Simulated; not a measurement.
Base system: Pt in the fcc (Cu type) structure (space group Fm-3m, No. 225; relaxed with 0.1 eV smearing).

```xyz
1
Lattice="0.0000 1.9860 1.9860 1.9860 0.0000 1.9860 1.9860 1.9860 0.0000" Properties=species:S:1:pos:R:3 pbc="T T T"
Pt     0.0000     0.0000     0.0000
```

Cartesian axes are those of the cell as printed.

Calculations: PBE/PAW, without spin-orbit coupling.

Base values:

```
Property   Result
--------  -------
Pressure  0.0 GPa
```

Perturbation: biaxial strain +1.00 %, plane normal [001], relaxed out of plane (Cartesian); in-plane vectors clamped, the third vector and the atoms free.

Task: Estimate the effect on the pressure, out-of-plane strain and energy relative to the base.

Result: The pressure (mean of the normal stresses, compression positive) goes from zero to -1.3 GPa; the out-of-plane strain amounts to -1.42 %; the energy goes up by 2.0 meV/atom.

Whether these cells are dynamically stable was not tested. The final runs are not spin-polarised.
